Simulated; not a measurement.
## How the band gap of CaO (Fm-3m, No. 225, 8 atoms in the cell; start mp-1079707) moves with the method

No measured value is used here. The cell is a supercell of rocksalt CaO in which the X point folds onto Γ, so the gap is listed as direct; in the primitive cell it is indirect, from Γ to X.

| level (code) | value (eV) | cell (Å³/atom) |
|---|---|---|
| LDA | 3.45 (direct) | 13.04 |
| PBEsol | 3.55 (direct) | 13.68 |
| r²SCAN | 4.20 (direct) | 13.68 |
| HSE06 | 5.31 (direct) | 13.68 |
| PBE0 | 6.05 (direct) | 13.68 |
| r²SCAN0 | 6.42 (direct) | 13.68 |

Computed values are for a static lattice.  Values are at the PBE-D3(BJ) cell; LDA at the level's own relaxed cell. Cutoffs and k meshes differ between the levels. The program's density-functional and Hartree–Fock values are scalar-relativistic unless marked +SOC, with PAW data made under PBE.

A start named mp-… is a Materials Project structure, which need not be a measured phase.

The program is a first-principles code.
